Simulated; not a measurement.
Formation energy of the localised charge states of Zr_Si in beta Si3N4 (start: the Si(1) site; 84-site cell, 2×2×2 shifted sampling) against the Fermi level, Si-rich (Δμ(Si) = 0.00 eV, Δμ(Zr) = -2.00 eV, bounded by ZrSi2 (Cmcm); only phases computed here count, gases as isolated molecules at 0 K). The numbers are results of PBE, PAW (plane waves to 420 eV), not measurements.

Charges with a result: +1, 0, −1. Others weren't obtained, and one of them could lie lower, also by skipping a charge.

Set-up: 84-site cell; 2×2×2 shifted k-points; host gap 4.25 eV; charged states image-corrected; energies good to tenths of an eV; flagged in the runs: a doubtful potential alignment, a host whose relaxation on this sampling wasn't shown to rest, a strain field that reaches the edge of the cell.

Left out: charge +1 (carrier in host band states).

```tsv
E_F − E_VBM (eV)	q = 0	q = −1
0.00	2.96	6.59
0.53	2.96	6.06
1.06	2.96	5.53
1.60	2.96	5.00
2.13	2.96	4.47
2.66	2.96	3.93
3.19	2.96	3.40
3.72	2.96	2.87
4.25	2.96	2.34
```

Crossings of the lowest lines: (0/−1) at 3.63 eV.
